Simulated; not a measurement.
BaZrO3, response to strain

Consider BaZrO₃ in the cubic perovskite structure (space group Pm-3m, No. 221).

```
BaZrO3
1.0
    4.18064     0.00000     0.00000
    0.00000     4.18064     0.00000
    0.00000     0.00000     4.18064
Ba Zr O
1 1 3
Direct
  0.00000   0.00000   0.00000
  0.50000   0.50000   0.50000
  0.50000   0.00000   0.50000
  0.00000   0.50000   0.50000
  0.50000   0.50000   0.00000
```

Cartesian axes are those of the cell as printed.

Strains are applied to the cell and any free atomic positions relax; under biaxial strain the out-of-plane vector relaxes too.

Calculations: PBEsol, no SOC.

| biaxial strain, plane normal [001], relaxed out of plane (%) | out-of-plane strain (%) |
|---|---|
| 0 | 0.00 |
| 0.6 | ? |
| 1.2 | -0.59 |
| 1.8 | -0.87 |
| 2.4 | -1.14 |
| 3 | -1.39 |

Question: Fit ε⊥ = −νε + γε² (strains in %) to the rows shown and predict the withheld row.

Answer: Least squares on the printed values gives ν = 0.51 (the biaxial Poisson response) and γ = 0.016 (largest residual 0.00 %); this predicts -0.30 %, and the run gives -0.30 %, in agreement.

Stability against distortions was not tested.
